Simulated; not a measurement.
Consider a periodic stack without vacuum, A15 W (0 0 1) on alpha cristobalite (0 0 1) (film strained to the substrate, faces as cut): substrate slab Si7O16, film W16, surface cells [[0, 1], [-1, 0]] and [[0, 1], [-1, 0]], film strained by +0.1 and +0.1 %, faces O/O and W/W as cut (like faces can put a slab off its formula). Its start:

```yaml
crystal:
  lattice:
    - [5.08305, 0.00000, 0.00553]
    - [0.00000, 5.08305, 0.01502]
    - [-0.39506, 2.19605, 25.45411]
  atoms:
    - { symbol: Si, position: [0.24618, 0.12501, 0.22181] }
    - { symbol: Si, position: [0.84735, 0.77143, 0.08149] }
    - { symbol: Si, position: [0.74216, 0.23797, 0.15172] }
    - { symbol: Si, position: [0.33450, 0.59322, 0.29217] }
    - { symbol: O, position: [0.28956, 0.30567, 0.27052] }
    - { symbol: O, position: [0.44387, 0.21858, 0.17412] }
    - { symbol: O, position: [0.81285, 0.53742, 0.12864] }
    - { symbol: O, position: [0.94483, 0.15258, 0.20005] }
    - { symbol: O, position: [0.12171, 0.79510, 0.04872] }
    - { symbol: O, position: [0.29610, 0.81781, 0.24310] }
    - { symbol: O, position: [0.65818, 0.71363, 0.03024] }
    - { symbol: O, position: [0.76619, 0.04623, 0.10478] }
    - { symbol: Si, position: [0.27510, 0.03276, 0.50581] }
    - { symbol: Si, position: [0.84014, 0.64373, 0.36350] }
    - { symbol: Si, position: [0.76803, 0.11170, 0.43451] }
    - { symbol: O, position: [0.32503, 0.24871, 0.54916] }
    - { symbol: O, position: [0.47103, 0.07132, 0.45610] }
    - { symbol: O, position: [0.80549, 0.41829, 0.41204] }
    - { symbol: O, position: [0.97569, 0.03468, 0.48250] }
    - { symbol: O, position: [0.13278, 0.62925, 0.33954] }
    - { symbol: O, position: [0.34951, 0.77341, 0.54609] }
    - { symbol: O, position: [0.63084, 0.60971, 0.31603] }
    - { symbol: O, position: [0.80625, 0.92960, 0.38613] }
    - { symbol: W, position: [0.93346, 0.71087, 0.66576] }
    - { symbol: W, position: [0.93311, 0.20403, 0.66673] }
    - { symbol: W, position: [0.69625, 0.41664, 0.76097] }
    - { symbol: W, position: [0.19574, 0.41576, 0.76086] }
    - { symbol: W, position: [0.44075, 0.93749, 0.71188] }
    - { symbol: W, position: [0.41456, 0.97925, 0.61137] }
    - { symbol: W, position: [0.94665, 0.91499, 0.76305] }
    - { symbol: W, position: [0.43534, 0.45811, 0.66231] }
    - { symbol: W, position: [0.95342, 0.62268, 0.86318] }
    - { symbol: W, position: [0.95217, 0.11284, 0.86401] }
    - { symbol: W, position: [0.71037, 0.33226, 0.95138] }
    - { symbol: W, position: [0.20517, 0.32424, 0.95107] }
    - { symbol: W, position: [0.45029, 0.84528, 0.91610] }
    - { symbol: W, position: [0.45038, 0.89170, 0.81437] }
    - { symbol: W, position: [0.94618, 0.80049, 0.97252] }
    - { symbol: W, position: [0.45335, 0.37029, 0.85974] }
```

The start was prepared with a machine-learned potential, and the result is one local minimum, with the in-plane cell held and forces under 0.04 eV/Å; the film can end far from its bulk form.

Method: PBE (plane waves to 420 eV, PAW). Scalar-relativistic, without spin–orbit coupling; the runs are not spin-polarised. Its k-point mesh 6×6×1, Fermi–Dirac width 0.05 eV.

Problem. Predict the relaxed interface.

Solution. 
| Item | Result |
|---|---|
| interface area | 25.8 Å² |
| period | 24.76 Å |
| gaps between the outermost planes at the two interfaces | 0.89 and 1.34 Å |
| O–W contacts across the interfaces within 1.22 times the sum of covalent radii | 6, mean 2.09 Å |
| Si–W contacts across the interfaces within 1.22 times the sum of covalent radii | 3, mean 3.09 Å |
